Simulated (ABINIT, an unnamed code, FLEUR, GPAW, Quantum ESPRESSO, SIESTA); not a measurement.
**GeO₂ (P4_2/mnm, 6 atoms in the cell) computed with different codes at matched settings**

Self-consistent single point.

```
CELL_PARAMETERS angstrom
      4.38948     0.00000     0.00000
      0.00000     4.38948     0.00000
      0.00000     0.00000     2.86155
ATOMIC_POSITIONS crystal
  Ge 0.50000 0.50000 0.50000
  Ge 0.00000 0.00000 0.00000
  O  0.69423 0.69423 0.00000
  O  0.30577 0.30577 0.00000
  O  0.80577 0.19423 0.50000
  O  0.19423 0.80577 0.50000
```

Shared settings, as the unnamed code writes them: kpoints.mp_grid.grid = 4 4 5; scf.occupations.method = fermi_dirac; scf.occupations.width = 0.05 eV. Potentials and cutoffs stand in the table.

```
code                                                                                                                                model  pressure (GPa)  largest force (eV/Å)  gap on the mesh (eV)           cutoff
----------------  -----------------------------------------------------------------------------------------------------------------------  --------------  --------------------  --------------------  ---------------
GPAW                                                                                         PBE, GPAW PAW datasets PBE (gpaw-data 1.0.1)               –                 0.181                 1.931           950 eV
Quantum ESPRESSO                                                                           PBE, GBRV 1.5 ultrasoft (PBE) pseudopotentials           14.28                 0.121                 2.003            50 Ry
FLEUR                                                                        PBE, all-electron FLAPW (FLEUR), scalar-relativistic valence               –                 0.115                 1.895  Kmax 4.7 1/bohr
ABINIT                                                           PBE, norm-conserving pseudopotentials (PseudoDojo nc-sr-05 PBE standard)           13.73                 0.102                 1.972            42 Ha
unnamed                                                                                                                    PBE, PAW files           13.91                 0.120                 1.965          default
SIESTA            GGA PBE, numerical atomic orbitals DZP, PseudoDojo PBE standard norm-conserving potentials (rewritten from UPF to PSML)           23.80                 0.204                 1.619      grid 350 Ry
```

A dash marks a value that a program does not give, or that is left out as unsure.

Gaps are read on the mesh.

The spread over the programs that give each value: pressure within 10.07 GPa; largest force within 0.102 eV/Å; gap on the mesh within 0.384 eV.

SIESTA uses small atom-centred bases, whose incompleteness enters pressures, forces and empty levels differently from a plane-wave cutoff. FLEUR treats all electrons, but the usual bases taken here (sphere radii, linearisation, local orbitals, empty states) were not tested for convergence, so the values are no reference for the others. The unnamed code's pressure is given at a fixed set of plane waves, as the other plane-wave codes print theirs; with its correction for the finite basis it is 14.53 GPa (the shift of 0.62 GPa shows how far the cutoff is from converged). The pressure of GPAW is left out: its cutoff lies under the one at which its stress was checked. In the pressure, SIESTA (by 9.89) lies more than 1 GPa from the median of the plane-wave programs. In the gap, SIESTA (by 0.350) lies more than 0.12 eV from the median of the plane-wave programs. In the force vectors, SIESTA (by 0.084) lies more than 0.08 eV/Å from the median of the plane-wave programs.

On the base mesh (7 7 10) the same programs gave: the unnamed code pressure 13.94 GPa, gap on the mesh 1.966 eV; Quantum ESPRESSO pressure 14.31 GPa, gap on the mesh 2.003 eV; ABINIT pressure 13.76 GPa, gap on the mesh 1.973 eV; GPAW gap on the mesh 1.931 eV; FLEUR gap on the mesh 1.895 eV; SIESTA pressure 23.82 GPa, gap on the mesh 1.620 eV.

The starting cell comes from a database of computed structures (which also holds hypothetical and non-ambient phases and stackings), without a prior relaxation at this level. Its lattice was rescaled by a random factor within 2.5 % of one.

Left out of this page: CP2K (on another mesh).

Keys are those of the unnamed code.
